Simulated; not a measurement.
Thermal properties of GaP (zinc blende, F-43m) at 300 K from the quasi-harmonic free energy (plane waves, PAW), with LDA, for two phonon meshes and two pressures. The first row is the reference, at zero pressure. Dynamical quadrupoles are not included in the interpolation of the phonons between the solved wave vectors.

| run | q mesh / k mesh | V (Å³/atom) | α_L (10⁻⁶/K) | bulk modulus B_T (GPa) | γ | C_P (J/mol/K) |
|---|---|---|---|---|---|---|
| LDA | 5×5×5 / 10×10×10 | 19.72 | 5.0 | 86.7 | 0.72 | 43.6 |
| LDA, coarser phonon mesh (3×3×3) | 3×3×3 / 9×9×9 | 19.71 | (withheld) | (withheld) | 0.67 | 43.6 |
| LDA, pressure 15 GPa | 5×5×5 / 10×10×10 | 17.31 | 0.9 | 147 | 0.20 | 41.6 |

### Question
Fill in the missing entries.

### Answer

- LDA, coarser phonon mesh (3×3×3), α_L (10⁻⁶/K): 4.7
- LDA, coarser phonon mesh (3×3×3), bulk modulus B_T (GPa): 86.8

No phase change or melting is allowed for: the numbers belong to this structure as given.

The PAW data sets were generated under PBE and serve the other functionals too.

The program is a first-principles code.
